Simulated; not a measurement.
# Element substitutions in GaP

Base system: GaP in the zinc blende structure (space group F-43m, No. 216).

```cif
data_GaP
_chemical_formula_sum 'P1 Ga1'
_space_group_name_H-M_alt 'P 1'
_space_group_IT_number 1
_cell_length_a 3.84594
_cell_length_b 3.84594
_cell_length_c 3.84594
_cell_angle_alpha 60.000
_cell_angle_beta 60.000
_cell_angle_gamma 60.000
loop_
_space_group_symop_operation_xyz
  'x, y, z'
loop_
_atom_site_label
_atom_site_type_symbol
_atom_site_fract_x
_atom_site_fract_y
_atom_site_fract_z
_atom_site_occupancy
P1 P 0.75000 0.75000 0.75000 1
Ga1 Ga 0.00000 0.00000 0.00000 1
```

Each row replaces one element on all its sites; cell and atoms are relaxed.

Levels (PAW, earlier PAW set): PBEsol (420 eV, scalar-relativistic without spin-orbit coupling); r2SCAN (500 eV, without spin-orbit coupling); PBEsol+SOC (420 eV, with spin-orbit coupling).

Band gaps by level, all at the geometries relaxed with PBEsol:

| case | PBEsol | r2SCAN | PBEsol+SOC |
|---|---|---|---|
| base | 1.45 eV | 1.84 eV | 1.43 eV |
| P → Fe | zero | zero | – |
| Ga → Cu | zero | zero | zero |
| Ga → B | 1.11 eV | ___ | 1.10 eV |

Question: Complete the table.

Answer: 
- Ga → B, r2SCAN: 1.39 eV

Other magnetic orders, which the real material may have, were not ruled out. Single points use the geometry relaxed with PBEsol. Differences between runs with and without spin-orbit coupling are approximate. No phonon test of stability was made. As relaxed here, GaFe and CuP are hypothetical phases, not in the database extracts checked. Spin-polarised in the final run: PBEsol GaFe and r2SCAN GaFe; the other scalar runs are not.
